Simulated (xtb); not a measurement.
xtb 6.7.1, GFN1-xTB: Hf(Cl)(NMe2)3 (C[N](C)[Hf]([Cl])([N](C)C)[N](C)C), 29 atoms. The geometry is a generated start, not checked to be a minimum at this level.

```json
{
  "method": "GFN1-xTB",
  "--acc": "1 (default)",
  "--etemp (K)": "300 (default)",
  "detailed input (--input)": "none: ANC optimiser, Lindh (1995) Hessian, microcycle=20, maxdispl=1.0, hlow=0.01 (default)",
  "basis_functions": "92",
  "valence_electrons": "68"
}
```

```xyz
29

Hf    -0.2366     0.1515     0.7447
Cl    -1.6347    -0.0006     2.5858
N      1.1705    -1.2532     0.8147
C      1.2233    -2.0943    -0.3615
C      0.9499    -2.0608     2.0023
H      2.0603    -2.8037    -0.2923
H      0.3024    -2.6961    -0.4930
H      1.3822    -1.4725    -1.2463
H     -0.0103    -2.6141     1.9606
H      1.7519    -2.8020     2.1160
H      0.9559    -1.4180     2.8871
N     -1.4199     0.0444    -0.8471
C     -2.3298    -1.0857    -0.8081
C     -0.9170     0.2473    -2.1888
H     -3.2084    -0.8983    -1.4434
H     -1.8579    -2.0179    -1.1793
H     -2.6827    -1.2444     0.2164
H     -0.4458    -0.6629    -2.6054
H     -1.7316     0.5301    -2.8717
H     -0.1796     1.0555    -2.1902
N      0.7393     1.8790     0.9002
C     -0.2337     2.9588     0.8898
C      1.7482     2.0812    -0.1186
H      0.2588     3.9222     1.0899
H     -0.7556     3.0471    -0.0869
H     -0.9736     2.7873     1.6796
H      1.3076     2.2612    -1.1179
H      2.3705     2.9580     0.1227
H      2.3964     1.2007    -0.1592
```

Charge 0 and multiplicity 1 are set for this test and not shown to be the ground state.

The structure is relaxed from this start with --opt LEVEL for the levels crude, sloppy, loose, lax, normal, tight, vtight, extreme, once each. Up to the end of the extreme run atoms move by at most 1.2 Å along an axis.

Question: Which level is enough to come within 1 meV of the tightest end point?

Answer: normal: 66 cycles against 98, ending 0.25 meV above.

```
level    cycles  energy above the extreme run (meV)  gradient norm (eV/Å)
-------  ------  ----------------------------------  --------------------
crude         8                                 120                  0.45
sloppy       23                                  38                 0.086
loose        33                                  21                  0.11
lax          38                                  18                 0.081
normal       66                                0.25                 0.036
tight        69                                0.15                 0.026
vtight       81                               0.011                0.0016
extreme      98                                   —                0.0017
```
